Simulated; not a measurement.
Consider interstitial P in silicon with all lengths changed by -1 %, charge state -1. Calculation: PBE, PAW (plane waves to 420 eV).

Settings: 64 host sites, the strained lattice (strain from the relaxed PBE one, atoms relaxed), a 2×2×2 k-point mesh shifted by half a step, smearing 0.01 eV, spin-restricted, no image-charge correction. Energies are static. The charge state is imposed; whether it is stable for some Fermi level was not computed. Sites that were not tried may lie lower.

The step: P moves alone to another site; the atom moves 1.25 Å along (0.00, 0.16, -0.16) of the unit cell; the moving atom starts with neighbours 2 Si at 2.18, 2 Si at 2.55, 2 Si at 2.81 Å and ends with 2 Si at 2.18, 2 Si at 2.55, 2 Si at 2.81 Å. On the band's own sampling the forward barrier is 0.089 eV. Harmonic modes of the moving P atom alone, all others held, come from finite differences of 0.015 Å. The saddle point's order was not checked, and it lies on a symmetry element of the cell, where a band can be held.

Problem. Give the atom's modes at both geometries.

Solution. start 4.1, 8.9, 12.1 THz; saddle point 2.6i, 9.0 and 12.5 THz.

Problem. What attempt frequency and zero-point change of the barrier follow from these modes alone, and what classical rate at 1000 K?

Solution. ν = (4.1 × 8.9 × 12.1) / (9.0 × 12.5) ≈ 3.9 THz. The zero-point energy changes the barrier by h/2 × (21.5 − 25.1) THz = -0.007 eV. The classical rate is ν exp(−0.09/0.0862) ≈ 1e12 s⁻¹. The barrier is only about kT at this temperature, so hops are no longer rare events and the rate is a formal figure. One atom's modes give a rough prefactor, not that of the whole cell.
